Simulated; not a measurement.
Functionals compared on the (221) surface of fcc La in its 1x1 cell, outermost plane spacing 0.88 Å in the ideal cut, in the program (plane waves, PAW). The structure was relaxed with PBE; the other rows are single points on it, each with its references at the same level. Cutoff 420 eV (500 eV for r2SCAN).

Slab: 12 atoms, 9.7 Å thick at the start (thin: gaps and levels are the slab's own); k 10x4x1, smearing 0.1 eV, dipole-corrected; all atoms relaxed; held to the start's symmetry, so lower structures may exist; no spin, no spin-orbit, no U. These notes are the PBE run's.

```csv
functional,surface energy (J/m²),work function of the top face (eV),rough cost of the single point
PBE,0.76,2.98,–
LDA,0.93,3.18,around 4 core-minutes (rough)
PBEsol,0.88,3.03,about 2.9 core-minutes (a rough figure)
RPBE,0.67,2.85,very roughly 3 core-minutes
r2SCAN,0.79,2.99,about 6 core-minutes (a rough figure)
```

The program is a quantum-chemistry and plane-wave code.
